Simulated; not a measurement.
# A computed series for PbTiO3: pressure series

Start from PbTiO₃ in the cubic perovskite structure (space group Pm-3m, No. 221; a = 3.9665 Å).

Cell and atoms are relaxed at each pressure.

Computed with PBE (PAW; 420 eV plane waves; no SOC), earlier PAW set.

Candidates:
(a) pressure 45 GPa
(b) pressure 30 GPa
(c) pressure 9 GPa

Before the change:

| Property | Result |
|---|---|
| Band gap | 1.66 eV |

Problem. Order them by band gap, highest first.

Solution. (c) pressure 9 GPa (1.60 eV), (b) pressure 30 GPa (1.45 eV), (a) pressure 45 GPa (1.32 eV)

With Pb present, leaving out spin-orbit coupling can change the band edges. Load acts through the strain it causes; cell and atoms are relaxed under it. Whether these cells are dynamically stable was not tested. Competing high-pressure phases were not computed. The final runs are not spin-polarised. Many cubic perovskites are stable only at high temperature; tilts and polar distortions were not tested. This is not the structure that PbTiO3 has at room temperature and ambient pressure.
